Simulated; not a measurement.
**Effect of biaxial strain −1.51 %, plane normal [001], relaxed out of plane on Ge2Sb2Te5**

The parent structure is Ge2Sb2Te5 in the ordered Kooi stacking, Te-Sb-Te-Ge-Te-Ge-Te-Sb-Te (space group P-3m1, No. 164; a = 4.223 Å, c = 16.871 Å). Axes: x lies along a and z along c of the hexagonal cell.

Perturbation: biaxial strain −1.51 %, plane normal [001], relaxed out of plane (Cartesian); in-plane vectors clamped, the third vector and the atoms free.

The values are results of PBEsol, PAW, 420 eV (without spin-orbit coupling), not measurements. k-mesh 9×9×2 (Γ-centred); smearing 0.05 eV (Fermi–Dirac).

The band gap changes from 0.14 eV to zero and the out-of-plane strain is +1.48 % (rough). The mean in-plane stress (compression positive) amounts to +1.3 GPa (rough).

A case with no gap was solved on a k-mesh chosen for an insulator, which is coarse for it. Without a gap, meshes like the base's 9×9×2 leave anisotropic stresses uncertain by several tenths of a GPa, and small strain energies with them. Spin-orbit coupling, missing from the scalar runs, can matter with Sb and Te. No phonon test of stability was made. The final runs are not spin-polarised. The zero or small gap of Ge2Sb2Te5 can change with the level of theory.
